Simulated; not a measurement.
The parent structure is CsPbCl₃ in the cubic perovskite structure (space group Pm-3m, No. 221; a = 5.736 Å). Axes: x, y, z lie along the cube axes.

Calculations: PBE, no spin-orbit coupling, earlier PAW set.

For the base:

The shortest interatomic distance comes out as 2.868 Å and the band gap is 2.22 eV.

Perturbation: biaxial strain −4.77 %, plane normal [110], relaxed out of plane (Cartesian); in-plane vectors clamped, the third vector and the atoms free.

Q: What does the calculation give for the shortest interatomic distance after the change?

A: The shortest interatomic distance drops by 0.137 Å, from 2.868 Å to 2.731 Å.

Q: How does this affect the band gap?

A: The band gap drops by 0.53 eV, from 2.22 eV to 1.69 eV.

Q: How does this affect the energy relative to the base?

A: The energy grows by 22 meV/atom.

Spin-orbit coupling, missing from the scalar runs, can matter with Pb. Stability against distortions was not tested. Many cubic perovskites are stable only at high temperature; tilts and polar distortions were not tested. This is not the structure that CsPbCl3 has at room temperature and ambient pressure.
